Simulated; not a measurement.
We consider TeO2 (Pbca, No. 61; start mp-2125; structure not from a measured cell), described by r²SCAN-D4 (PAW).

Numerical settings: plane-wave cutoff 500 eV, 8×8×4 k mesh (along the axes of the cell as run), gaussian smearing 0.02 eV, scalar-relativistic PAW data made under PBE.

Cell (relaxed at this level):

Space group Pbca (No. 61); a = 5.411 Å, b = 5.613 Å, c = 12.189 Å, α = β = γ = 90.00°

```csv
atom,site,symmetry,x,y,z
Te,8c,1,0.0228,0.1218,0.1173
O,8c,1,0.2164,0.4168,0.1663
O,8c,1,0.1384,0.3310,0.4714
```

Problem. What does this level give for the band gap?

Solution. 
- band gap = 2.63 eV (on the SCF k mesh)

Note: the relaxation could not lower the start's symmetry, so the cell can be a saddle point above a distorted one.

Spin–orbit coupling is not included.

Static lattice: no zero-point or thermal effects.

A start named mp-… is a Materials Project structure, which need not be a measured phase.
